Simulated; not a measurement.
## BN: response to strain

Base system: BN in the zinc blende structure (space group F-43m, No. 216; a = 3.606 Å). Axes: x, y, z lie along the cube axes.

Strains are applied to the cell and any free atomic positions relax; under biaxial strain the out-of-plane vector relaxes too.

Method: PBEsol, spin-orbit coupling left out.

| biaxial strain, plane normal [001], relaxed out of plane (%) | band gap (eV) |
|---|---|
| -3 | 3.93 |
| -2.5 | 3.99 |
| -2 | 4.05 |
| -1.5 | 4.12 |
| -1 | 4.18 |
| -0.5 | ? |
| 0 | 4.30 |

### Question
Fit E_g = E₀ + Dε (ε in %) to the rows shown and predict the withheld row.

### Answer
Least squares on the printed values gives E₀ = 4.30 eV, D = 124 meV per % of strain (largest residual 0.00 eV); this predicts 4.24 eV, and the run gives 4.24 eV, in agreement.

No phonon test of stability was made.
